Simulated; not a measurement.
Consider an 8-atom supercell of BeSe in the zinc blende structure (space group F-43m, No. 216) at its relaxed geometry.

```xyz
8
Lattice="-5.1777 0.0000 0.0000 0.0000 0.0000 5.1777 0.0000 5.1777 0.0000" Properties=species:S:1:pos:R:3 pbc="T T T"
Se    -1.2944     3.8832     3.8832
Se    -3.8832     1.2944     3.8832
Se    -3.8832     3.8832     1.2944
Se    -1.2944     1.2944     1.2944
Be     0.0000     0.0000     0.0000
Be    -2.5888     2.5888     0.0000
Be    -2.5888     0.0000     2.5888
Be     0.0000     2.5888     2.5888
```

Level of theory: PBE (PAW; 420 eV plane waves; no SOC), earlier PAW set.

Before the change:

| Item | Value |
|---|---|
| Pressure | 0.0 GPa |
| Mean distance from the defect site to its nearest host atoms | 224 pm |

Now apply this change: a neutral Se vacancy, atoms relaxed at fixed cell, starting from a slightly rattled geometry.

**Question.** How does this affect the pressure and the mean distance from the defect site to its nearest host atoms?

**Answer.** The pressure goes from zero to -5.2 GPa; the mean distance from the defect site to its nearest host atoms drops by 3 pm to 221 pm.

In so small a cell the defect repeats every few ångströms: this is an ordered compound, not a dilute defect. The starting moments died away wholly for the Se vacancy. The defect cell is spin-polarised and ends with 0.0 μB.
